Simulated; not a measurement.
The parent structure is Ge in the diamond structure (space group Fd-3m, No. 227; a = 5.674 Å).

Structures relaxed with r2SCAN, PAW, 500 eV (no spin-orbit coupling).

Base:

Simulated powder pattern, Mo Kα, λ = 0.71073 Å (kinematic, ideal powder, no thermal factors, no anomalous dispersion; the 8 strongest lines at most, above 2 %, up to 2θ = 40°):

```tsv
2θ (°)	I/Imax (%)	hkl
12.45	100	(111)
20.41	83	(220)
23.98	52	(311)
29.01	15	(400)
31.68	22	(331)
35.73	29	(422)
37.98	16	(511)
```

The change: a fraction x = 0.833 of the Ge sites is given to Cd, ordered in a cell of 6 atoms (starting symmetry Imm2) and fully relaxed.

Starting cell:

```yaml
crystal:
  lattice:
    - [0.00000, -3.19651, -3.19651]
    - [-6.39302, 0.00000, 0.00000]
    - [3.19651, 6.39302, -3.19651]
  atoms:
    - { symbol: Ge, position: [0.00000, 0.50000, 0.00000] }
    - { symbol: Cd, position: [0.33333, 0.83333, 0.66667] }
    - { symbol: Cd, position: [0.66667, 0.16667, 0.33333] }
    - { symbol: Cd, position: [0.50000, 0.25000, 0.00000] }
    - { symbol: Cd, position: [0.83333, 0.58333, 0.66667] }
    - { symbol: Cd, position: [0.16667, 0.91667, 0.33333] }
```

After the change:

Simulated powder pattern, Mo Kα, λ = 0.71073 Å (kinematic, ideal powder, no thermal factors, no anomalous dispersion; the 8 strongest lines at most, above 2 %, up to 2θ = 40°):

| 2θ (°) | d (Å) | I/Imax (%) | hkl |
|---|---|---|---|
| 13.62 | 2.996 | 35 | (121) |
| 15.95 | 2.562 | 21 | (002) |
| 17.70 | 2.310 | 39 | (200) |
| 17.86 | 2.290 | 100 | (141) |
| 18.45 | 2.217 | 21 | (051) |
| 18.56 | 2.204 | 44 | (112) |
| 25.67 | 1.600 | 22 | (251) |
| 28.97 | 1.421 | 27 | (143) |

The indices refer to each structure's own conventional cell; one index is shown for lines that coincide. The space group is now Imm2 (No. 44).

Each cell is one ordered arrangement of few atoms, which overstates ordering effects compared with a random alloy. Stability against distortions was not tested. The final runs are not spin-polarised. Under x(Cd) = 0.833, 6 atoms, Imm2 the cell changed shape so far that it is another structure.
